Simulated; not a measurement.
Run on CaSi (Cmcm, 4 atoms in the cell): relaxation of cell and atoms.

Computed with LDA (PW92), default PAW files made with PBE (plane waves).

The change in words: atoms on their sites; basis.ecutwfc: 420 eV → 295 eV; relax: default → cell and atoms. Reference geometry:
```
CELL_PARAMETERS angstrom
      2.28886    -5.37240     0.00000
      2.28886     5.37240     0.00000
      0.00000     0.00000     3.92493
ATOMIC_POSITIONS crystal
  Ca 0.13851 0.86149 0.26274
  Ca 0.86149 0.13851 0.75000
  Si 0.43155 0.56845 0.25000
  Si 0.56845 0.43155 0.75000
```

Reference input (self-consistent single point, DFT, LDA (PW92), plane waves, default PAW files made with PBE): basis.ecutwfc = 420 eV; kpoints.mp_grid.grid = 5 5 6; hamiltonian.xc = lda; hamiltonian.pseudopotentials = {kind: paw} (the program's default PAW files); scf.occupations.method = fermi_dirac; scf.occupations.width = 0.1 eV. This run's input differs from it in these lines:

Input:
```diff
@@ -7,3 +7,3 @@
   atoms:
-    - { symbol: Ca, position: [0.138510, 0.861490, 0.262739] }
+    - { symbol: Ca, position: [0.138510, 0.861490, 0.250000] }
     - { symbol: Ca, position: [0.861490, 0.138510, 0.750000] }
@@ -12,3 +12,3 @@
 basis:
-  ecutwfc: 420.0 eV
+  ecutwfc: 295.0 eV
 kpoints:
@@ -20,2 +20,4 @@
   occupations: { method: fermi_dirac, width: 0.1 eV }
+relax:
+  cell: {}
 output:
```

The program printed (abridged):

```
   [... SCF lines of the steps left out ...]
relax step   1: F+E_penalty+E_count = -4764.82502700 eV  Δ(F+E_penalty+E_count) = +0.000e0 eV  max|allowed force component| = 4.352e-2 eV/Å  Δτ_max = 0.0000 Å  P = -4.139 GPa  Ω = 96.527 Å³  (6 SCF iters, dr2 threshold 1.00e-7 eV, accepted)
relax step   2: F+E_penalty+E_count = -4764.98060707 eV  Δ(F+E_penalty+E_count) = -1.556e-1 eV  max|allowed force component| = 3.242e-1 eV/Å  Δτ_max = 0.0352 Å  P = +1.616 GPa  Ω = 87.511 Å³  energy of the carried Pulay correction = +8.484e-2 eV  (5 [...]
   [... lines left out ...]
relax step   8: F+E_penalty+E_count = -4764.93265555 eV  Δ(F+E_penalty+E_count) = -7.868e-4 eV  max|allowed force component| = 1.362e-3 eV/Å  Δτ_max = 0.0007 Å  P = +0.002 GPa  Ω = 88.980 Å³  energy of the carried Pulay correction = +7.665e-4 eV  (4 [...]
relax step   9: F+E_penalty+E_count = -4764.93173827 eV  Δ(F+E_penalty+E_count) = +9.173e-4 eV  max|allowed force component| = 1.584e-3 eV/Å  Δτ_max = 0.0000 Å  P = -0.000 GPa  Ω = 88.980 Å³  stress off target by 7.41e-3 GPa  SCF on the basis [...]
basis re-selected at this cell: Δ(F+E_penalty+E_count) = +9.173e-4 eV, ΔP = -0.002 GPa vs the last step
the relaxation is at rest under the 8 symmetry operations that the run kept from its start: a minimum is not shown …
Stability not checked: this state was not tested for a lower state beside it, because too few of the mixer's solves of this state at the end of the SCF gave a …
Free energy (F): -4764.931738 eV
Internal energy: -4764.877873 eV  (E = F + TS)
   [... lines left out ...]
Fermi energy:    7.919561 eV
  cell:  # Å, volume = 88.9798 Å³
   [... lines left out ...]
  atoms:
    - { symbol: Ca, position: [0.13936339945276582, 0.8606366005472341, 0.24999999999999994] }
    - { symbol: Ca, position: [0.8606366005472341, 0.13936339945276582, 0.7499999999999998] }
    - { symbol: Si, position: [0.43067024023076483, 0.5693297597692352, 0.24999999999999994] }
    - { symbol: Si, position: [0.5693297597692352, 0.43067024023076483, 0.7499999999999998] }
```

The run converged. 

Summary of the result:
```
Item                                                                                                                 Result
-----------------------------------------------  --------------------------------------------------------------------------
Free energy E − TS (on the zero of these files)                                                               -4764.9317 eV
Fermi level (on the code's own zero)                                                                                7.92 eV
Pressure                                                                                                           0.00 GPa
Largest force (vector length)                                                                                    0.002 eV/Å
Final cell                                       a = 5.699 Å, b = 5.699 Å, c = 3.838 Å, α = 90.00°, β = 90.00°, γ = 134.45°
Final volume per atom                                                                                              22.24 Å³
Relaxation steps                                                                                                          9
```

The starting cell comes from a database of computed structures (which also holds hypothetical and non-ambient phases and stackings), without a prior relaxation at this level. Its lattice was rescaled by up to half a per cent. The relaxation keeps the symmetry of its start, so its end need not be a minimum. The program's pressure includes its estimate of the finite-basis (Pulay) stress. Without the estimate this run gives -1.50 GPa. The cutoff lies below the one recommended for these files.
